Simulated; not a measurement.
## What Si → Al does to hypothetical CdI2 type SiO2

Start from SiO₂ in the CdI2 type structure (space group P-3m1, No. 164; a = 2.6699 Å, c = 4.5093 Å; a hypothetical phase, not in the database extracts checked; layered, stacked along the Cartesian z axis).

It is then changed as follows: every Si is replaced by Al; the structure is relaxed again.

Calculations: PBEsol-D3(BJ) (PAW; 420 eV plane waves; no spin-orbit coupling), earlier PAW set. Γ-centred 18×18×12 mesh, Fermi–Dirac width 0.05 eV, for the changed cell.

```json
[
 {"quantity": "volume per atom", "base": "9.28 Å³", "changed": "9.55 Å³", "shift": "+0.27 Å³"},
 {"quantity": "density", "base": "3.58 g/cm³", "changed": "3.42 g/cm³", "shift": "-0.167 g/cm³"},
 {"quantity": "lattice parameter a", "base": "2.670 Å", "changed": "2.897 Å", "shift": "+0.227 Å"},
 {"quantity": "c/a ratio", "base": "1.689", "changed": "1.361", "shift": "-0.328"},
 {"quantity": "space group", "base": "P-3m1 (No. 164)", "changed": "P-3m1 (No. 164)", "shift": "–"},
 {"quantity": "shortest interatomic distance", "base": "1.791 Å", "changed": "1.894 Å", "shift": "+0.103 Å"},
 {"quantity": "band gap", "base": "6.28 eV", "changed": "zero", "shift": "–"},
 {"quantity": "magnetic state", "base": "not spin-polarised", "changed": "ferromagnetic", "shift": "–"},
 {"quantity": "largest site moment", "base": "0.00 μB", "changed": "0.44 μB", "shift": "+0.44 μB"}
]
```

The magnetic state is the one reached from the starting moments; the real material's order can differ, and small cells can't hold many antiferromagnetic ones. Stability against distortions was not tested. As relaxed here, AlO2 is a hypothetical phase, not in the database extracts checked. AlO2 changed shape or symmetry markedly on relaxing and may have left the parent's structure type.
